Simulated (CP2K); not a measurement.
A working CP2K input for the (100) slab of SiC (cut from a parent of space group no. 216; 8 atoms in the cell) (DFT PBE, GPW, DZVP-MOLOPT-SR-GTH basis, GTH-PBE potentials (GTH_POTENTIALS)):

```
&GLOBAL
  PROJECT bulk
  RUN_TYPE ENERGY_FORCE
  PRINT_LEVEL MEDIUM
&END GLOBAL
&FORCE_EVAL
  METHOD Quickstep
  STRESS_TENSOR ANALYTICAL
  &DFT
    BASIS_SET_FILE_NAME BASIS_MOLOPT
    POTENTIAL_FILE_NAME GTH_POTENTIALS
    &QS
      METHOD GPW
      EPS_DEFAULT 1E-11
    &END QS
    &MGRID
      CUTOFF 400
      REL_CUTOFF 60
      NGRIDS 4
    &END MGRID
    &SCF
      SCF_GUESS ATOMIC
      EPS_SCF 1E-6
      MAX_SCF 100
      ADDED_MOS 6
      &DIAGONALIZATION
        ALGORITHM STANDARD
      &END DIAGONALIZATION
      &MIXING
        METHOD BROYDEN_MIXING
        ALPHA 0.3
        NBUFFER 10
        BETA 1.5
      &END MIXING
      &SMEAR ON
        METHOD MARZARI_VANDERBILT
        SIGMA [eV] 0.272
      &END SMEAR
    &END SCF
    &KPOINTS
      SCHEME MACDONALD 5 4 1 0 0.125 0
    &END KPOINTS
    &XC
      &XC_FUNCTIONAL PBE
      &END XC_FUNCTIONAL
    &END XC
    &PRINT
      &MO
        EIGENVALUES T
        OCCUPATION_NUMBERS T
        NDIGITS 8
        FILENAME mo
        &EACH
          QS_SCF 0
        &END EACH
        ADD_LAST NUMERIC
      &END MO
      &MULLIKEN ON
      &END MULLIKEN
    &END PRINT
  &END DFT
  &SUBSYS
    &CELL
      A 3.07873600 0.00000000 0.00000000
      B -3.07873600 3.07873600 0.00000000
      C 0.00000000 0.00000000 19.61950000
      PERIODIC XYZ
    &END CELL
    &COORD
      SCALED
      C        0.01026400     0.00463300     0.47118800
      C        1.00172700     0.49897300     0.36231900
      C       -0.00042100    -0.00515700     0.69415400
      C        1.00210800     0.50738800     0.58500900
      Si       0.49987700     0.00469500     0.30520500
      Si       0.49423500     0.49888600     0.41575200
      Si       0.49466800    -0.00345800     0.52760400
      Si       0.49754200     0.49403900     0.63877000
    &END COORD
    &KIND C
      BASIS_SET DZVP-MOLOPT-SR-GTH-q4
      POTENTIAL GTH-PBE-q4
    &END KIND
    &KIND Si
      BASIS_SET DZVP-MOLOPT-SR-GTH-q4
      POTENTIAL GTH-PBE-q4
    &END KIND
  &END SUBSYS
  &PRINT
    &FORCES ON
    &END FORCES
    &STRESS_TENSOR ON
    &END STRESS_TENSOR
  &END PRINT
&END FORCE_EVAL
```

The run converged in 29 iterations: free energy E − TS -1043.7171 eV; Fermi level (on the code's own zero) 0.34 eV; pressure averaged over the cell with its vacuum -0.94 GPa; largest force (vector length) 2.760 eV/Å. Each of these slips is then made, one at a time:

(1)
```diff
-      EPS_SCF 1E-6
+      EPS_SCF 0.01
```

(2)
```diff
-        BETA 1.5
+        BETA 0
```

Task: Predict the outcome of each change.

Result: 
(1) A convergence threshold that is too loose. The run converged in 6 iterations without an error; against the sound input the free energy rises by 4.3 meV/atom and the largest force goes from 2.760 to 3.379 eV/Å.

(2) A screening parameter of zero in the density mixing. The program stopped before any SCF iteration, with the message: Mixing employing the Kerker damping factor needs BETA /= 0.0 qs_scf_initialization.F:740.

The starting cell comes from a database of computed structures (which also holds hypothetical and non-ambient phases and stackings), without a prior relaxation at this level. The slab is cut from that crystal, and its faces are unrelaxed. Its atoms were displaced at random. Spin polarisation is off, though cut faces can carry moments; the slab shows no gap. The two faces of this cut differ, and no dipole correction was used. Values carry the incompleteness of an atom-centred basis. In the base run, forces exceed 1 eV/Å. Without a gap this mesh is coarse (it stands for a supercell whose shortest in-plane vector is 13 Å).

Left out of this page: 3 runs of the series outside the window shown, repeating another row's setting, or not comparable.
